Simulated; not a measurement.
Reference: BaTiO$_{3}$ (P4mm), PBEsol, rigid bands (plane waves, PAW, scalar-relativistic); axes and stresses refer to this cell.

```xyz
5
Lattice="3.9553 0.0000 0.0000 0.0000 3.9553 0.0000 0.0000 0.0000 4.0446" Properties=species:S:1:pos:R:3 pbc="T T T"
Ba     1.9777     1.9777     2.3563
Ti     0.0000     0.0000     0.3956
O      0.0000     1.9777     0.2566
O      1.9777     0.0000     0.2566
O      0.0000     0.0000     2.2355
```

The Seebeck coefficient, n-type 1e19 cm⁻³ is -311 μV/K. The electron conductivity mass is 0.63 mₑ and the band gap is 1.85 eV.

Task: Change: hydrostatic pressure 15 GPa with spin-orbit coupling. What happens to Seebeck coefficient, n-type 1e19 cm⁻³, electron conductivity mass, band gap?

Result: The cell loses its polar distortion and turns cubic (Pm-3m). Seebeck coefficient, n-type 1e19 cm⁻³ grows in size to -392 μV/K; electron conductivity mass moves little, to 0.64 mₑ; band gap moves little, to 1.87 eV.

Task: Change: hydrostatic pressure 5 GPa with spin-orbit coupling. What happens to Seebeck coefficient, n-type 1e19 cm⁻³, electron conductivity mass, band gap?

Result: Seebeck coefficient, n-type 1e19 cm⁻³ rises in size to -322 μV/K; electron conductivity mass drops to 0.61 mₑ; band gap moves little, to 1.88 eV. The cell stays tetragonal. Across the polar axis alone, the Seebeck coefficient shrinks in size, from -320 to -312 μV/K.

Masses are for dilute carriers at 300 K, harmonic means over directions unless an axis is named. Seebeck coefficients are plain means over directions unless an axis is named, for the stated density at 300 K, with one relaxation time for all states and whether or not that doping can be reached. Spin-orbit coupling is left out unless a row names it. Stresses and pressures are the targets of the relaxation.  Cell and atoms are relaxed under load, so the polar distortion can shrink or vanish.
